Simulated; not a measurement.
For MoS2 (P6₃/mmc, No. 194, 6 atoms in the cell; start mp-1018809; trigonal-prismatic layers stacked with Mo directly above Mo, the 2Ha polytype, not molybdenite's 2Hc stacking with Mo above S), PBE (plane waves, PAW) gives:

| Property | Result |
|---|---|
| equilibrium lattice constant a | 3.185 Å |
| c axis length | 15.001 Å |

Question: What does r²SCAN+rVV10 (plane waves, PAW) give for the same quantities?

Answer: 
- lattice constant a: 3.176 Å (decreases by 0.3 %)
- lattice parameter c: 12.516 Å (falls by 17 %)

Changes are worked out from the printed values.

Unless a cell is named, each level is at its own relaxed cell (PBE 21.96, r²SCAN+rVV10 18.23 Å³/atom).

The crystal itself was run without spin with PBE, r²SCAN+rVV10; a magnetic state was not tried in these runs.

Caveats: the relaxation could not lower the start's symmetry, so the cell can be a saddle point above a distorted one (PBE, r²SCAN+rVV10). The program's density-functional and Hartree–Fock values are scalar-relativistic unless marked +SOC, with PAW data made under PBE.

A start named mp-… is a Materials Project structure, which need not be a measured phase.
